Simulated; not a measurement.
A periodic model of amorphous Si30O18:

```
CELL_PARAMETERS angstrom
      9.89902     0.15782     0.15835
      0.15782     9.26750    -0.01498
      0.15835    -0.01498     9.36657
ATOMIC_POSITIONS crystal
  Si 0.26408 0.69298 0.75422
  Si 0.55736 0.12563 0.37426
  Si 0.46698 0.61077 0.64796
  Si 0.11992 0.62339 0.57254
  Si 0.19644 0.99891 0.68740
  Si 0.08359 0.36860 0.58259
  Si 0.91988 0.06804 0.11787
  Si 0.14341 0.51790 0.98079
  Si 0.71754 0.92875 0.38621
  Si 0.07937 0.20956 0.92957
  Si 0.85795 0.28892 0.98915
  Si 0.91116 0.07614 0.36527
  Si 0.61422 0.80286 0.68352
  Si 0.70412 0.39763 0.33932
  Si 0.56200 0.47661 0.84441
  Si 0.79045 0.75609 0.10944
  Si 0.09835 0.51306 0.22108
  Si 0.69143 0.68977 0.89139
  Si 0.85558 0.30846 0.51976
  Si 0.86117 0.49675 0.16930
  Si 0.89613 0.58700 0.53379
  Si 0.76244 0.34023 0.76950
  Si 0.40512 0.54076 0.41295
  Si 0.22729 0.36588 0.37365
  Si 0.39393 0.30599 0.95397
  Si 0.87573 0.55774 0.78480
  Si 0.12510 0.94081 0.37518
  Si 0.20645 0.69674 0.34429
  Si 0.34460 0.16541 0.27175
  Si 0.47002 0.10543 0.67763
  O  0.54641 0.96094 0.73367
  O  0.64871 0.24077 0.27867
  O  0.08431 0.09350 0.06393
  O  0.88899 0.89552 0.06815
  O  0.56461 0.50381 0.35024
  O  0.43400 0.19885 0.82077
  O  0.11132 0.94551 0.55523
  O  0.70176 0.80946 0.25460
  O  0.21045 0.33834 0.93457
  O  0.38808 0.21008 0.10078
  O  0.00915 0.56522 0.89309
  O  0.11300 0.11547 0.78634
  O  0.24359 0.86682 0.79005
  O  0.32691 0.06989 0.60815
  O  0.26332 0.61732 0.91576
  O  0.26052 0.01549 0.29487
  O  0.71007 0.84362 0.54143
  O  0.55082 0.18561 0.54696
```

Methods: PBE, scalar-relativistic without spin-orbit coupling; r2SCAN, scalar-relativistic without spin-orbit coupling; HSE06, scalar-relativistic without spin-orbit coupling. Neutral PBE cell, which sets pressure and energy (the geometry was relaxed at the zone centre): sampling: a 2×2×2 Γ-centred mesh; Fermi-Dirac width 0.02 eV; no spin polarisation. The usual formal charges leave 84 electrons over, so the level spacing at the Fermi energy parts defect or band states and needn't be the band gap. Exact exchange is cut at the faces of this 9 Å cell, which leaves hybrid gaps a finite-size error.

A CHGNet melt-quench gave the starting glass, which DFT then relaxed. O atoms were pushed apart during the dynamics, to hinder bonds among them. The hot cell was widened where its pressure passed 15 GPa and then brought back towards the set density. It is the lowest in DFT energy of 2 quenches. It is a model cell: composition and starting density were chosen by hand, and all elements were melted together. No dispersion term was used. Cooling ran many orders faster than in experiment, which tends to leave more defects and strain. Values belong to this one cell and scatter from quench to quench. Volume and shape were free in the relaxation.

Problem. Give the pressure, the energy against reference phases and the spacing of the highest filled and lowest empty levels.

Solution. 
```yaml
Pressure on a 2×2×2 Γ-centred mesh: 0.08 GPa
Largest force and stress component on that mesh (the relaxation ran on the zone centre alone): 0.37 eV/Å and 0.3 GPa
Energy relative to alpha cristobalite + silicon (lowest mix at this level among the phases computed, not always the ambient ones): 0.379 eV/atom
Level spacing at the Fermi energy on a 2×2×2 Γ-centred mesh (PBE): 0.89 eV
Level spacing at the Fermi energy at the zone centre (PBE): 1.29 eV
Level spacing at the Fermi energy at the zone centre (r2SCAN): 1.46 eV
Level spacing at the Fermi energy at the zone centre (HSE06): 1.89 eV
Distance between the nearest levels spread over more than a fifth of the atoms or a third of the atoms of their main element (six at least) (PBE, zone centre): 1.40 eV
```

Problem. At PBE and the zone centre, how localised are the states just below and above the Fermi level (participation number: the atoms over which a state spreads)?

Solution. The highest filled state is spread over 9.3 atoms' worth, largest on Si6, with weights by element (charge in smoothed Voronoi cells) Si 0.88, O 0.12. The lowest empty state is spread over 22.0 atoms' worth, largest on Si19, with weights by element (charge in smoothed Voronoi cells) Si 0.86, O 0.14.

At PBE the highest filled state spreads over just under a fifth of the atoms, so it is at most weakly localised, and a cell this small can't tell a band-tail state from an extended one.

Bonds are counted up to Si-Si 2.60 Å, Si-O 2.00 Å, O-O 1.58 Å. Two cations that share two anions don't count as bonded, nor two that share one unless they lie closer than Si-Si 2.38 Å.

A PBE run started with 1 μB on atoms that lack a bond or may hold spare charge lost its moments; other starts weren't tried.
